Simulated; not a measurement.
The slab is wurtzite AlN(10-10), 3x2 cell, 3 double layers, lowest double layer fixed; cell 9.3 x 10.0 Å; about 6 Å thick over its heavy atoms, 24 atoms held. Level of theory: PBE-D3(BJ) (plane waves to 420 eV, PAW). Sampling: 1x1x1 k points. The slab states were run without spin polarisation. Results hold for this slab, coverage and mesh. All energies are electronic energies at 0 K, without vibrations. Relaxed states are local minima reached from one prepared geometry each.

Two relaxed structures of one slab, which carries what is left from the product of an earlier step (GeH4 dissociates at its Ge-H bond, H on Al and Ge on N (to an N site 1.8 Å from the first)). First:

```
atom     x (Å)  y (Å)  z (Å)
------  ------  -----  -----
N(3)     1.587  4.362  6.370
N(12)    0.018  6.829  7.225
Al(13)   0.021  5.065  6.991
Al(14)   1.516  7.420  6.371
Al(16)   1.580  4.937  4.533
N(36)    3.114  6.861  7.240
N(51)   -1.550  4.343  6.369
Al(62)  -1.550  7.412  6.464
Al(64)  -1.550  4.955  4.508
Ge(a0)   3.114  7.504  8.987
H(a1)    3.114  4.677  8.932
H(a2)    3.113  9.131  8.790
H(a3)    4.417  7.251  9.746
H(a4)    1.811  7.249  9.747
```

Second:

```csv
atom,x (Å),y (Å),z (Å)
N(3),1.604,4.362,6.342
N(12),0.009,6.769,7.241
Al(13),0.027,4.926,6.980
Al(14),1.593,7.436,6.355
Al(16),1.584,4.934,4.516
N(36),3.099,6.860,7.247
N(51),-1.565,4.347,6.352
Al(62),-1.602,7.428,6.417
Al(64),-1.555,4.950,4.492
Ge(a0),2.851,7.482,9.184
H(a1),3.046,4.618,8.915
H(a2),3.069,9.231,8.751
H(a3),4.413,7.488,9.526
H(a4),0.086,7.055,8.226
```

### Question
Which bonds between the listed atoms form or break, and what is the energy change?

### Answer
```json
[
 {"pair": "N(12)-H(a4)", "first (Å)": "3.12", "second (Å)": "1.03", "change": "forms"},
 {"pair": "Ge(a0)-H(a4)", "first (Å)": "1.53", "second (Å)": "2.96", "change": "breaks"}
]
```
H(a2) also moves closer to a surface Al that is not listed, Al(25): from 1.93 to 1.72 Å.

Energy change -0.49 eV.
